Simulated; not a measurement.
Response to strain in SnO2

The parent structure is SnO₂ in the rutile structure (space group P4_2/mnm, No. 136; a = 4.828 Å, c = 3.238 Å). Axes: x, y, z lie along a, b, c of the conventional cell.

Strains are applied to the cell and any free atomic positions relax; under stress the whole cell relaxes.

Calculations: DFT with PBE, PAW potentials and a 420 eV plane-wave cutoff, without spin-orbit coupling.

Notes on the quantities. energy relative to the base: free energy F; band gap: an upper bound: an edge found on the path is not a true extremum; the base alone.

| variant | energy relative to the base | band gap | volume per atom |
|---|---|---|---|
| base | 0 meV/atom | 0.68 eV | 12.58 Å³ |
| isotropic strain −0.92 % | +5.5 meV/atom | 0.97 eV | 12.23 Å³ |
| uniaxial strain ε_zz = −2.69 % | +11 meV/atom | 1.05 eV | 12.24 Å³ |
| uniaxial stress, 0.5 GPa tension along x | +0.1 meV/atom | 0.67 eV | 12.59 Å³ |

Beyond what the load breaks, stability against distortions was not tested.
